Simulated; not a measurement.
## Step by step: formation energy of the neutral V_N + Zr_Al in AlN (wurtzite, P6₃mc)

Consider the formation energy of the neutral V_N + Zr_Al in AlN (wurtzite, P6₃mc). Reaction: Zr (hcp) + 95 AlN (wurtzite) → cell A.

A: a supercell of 192 sites of AlN (wurtzite, P6₃mc) with one empty N site amid 3 Al and the Zr; Zr on an Al site (3 N at 2.07–2.25 Å); the closest two of these centres are 1.6 Å apart; spin state with PBE: run without spin.

The program with PAW potentials; structures come from PBE relaxations, nuclei static, no net charge. The program runs with its default PAW set. Other levels take these structures. The lattices are those relaxed with PBE, so at other levels the solids can be strained, which adds to the spread. Larger cells are relaxed from a start prepared with the learned potential CHGNet, on a coarser mesh till forces fall under 0.03 eV/Å, which some starts already meet. A dispersion term (D3(BJ), or D4 for r2SCAN) was computed beside these levels and is taken off wherever the name lacks it. The PAW files were made for PBE and serve at the other functionals too. Space groups of crystals are read within 0.01 Å. Mesh and cell size may move defect energies by 0.1 eV or more. The value holds for the reservoirs listed; other chemical potentials shift it. Cell A has symmetry Cm within 0.02 Å and got no random move, so less symmetric positions, which may lie lower, weren't tried.

Total energies of the cells in eV, at zero smearing width. They compare only within one column; the weights balance every element.

| cell | atoms | weight | r2SCAN | PBE+D3(BJ) |
|---|---|---|---|---|
| A: AlN:V_N + Zr_Al | 191 | +1 | -92396.87237 | -92035.17551 |
| Zr (hcp) | 2 | −1/2 | -8390.04325 | -8368.72189 |
| AlN (wurtzite) | 192 | −95/96 | -89133.83465 | -88778.85531 |

r2SCAN: (-92396.87237) − 1/2 × (-8390.04325) − 95/96 × (-89133.83465) = 3.506 eV.

PBE+D3(BJ): (-92035.17551) − 1/2 × (-8368.72189) − 95/96 × (-88778.85531) = 3.261 eV.
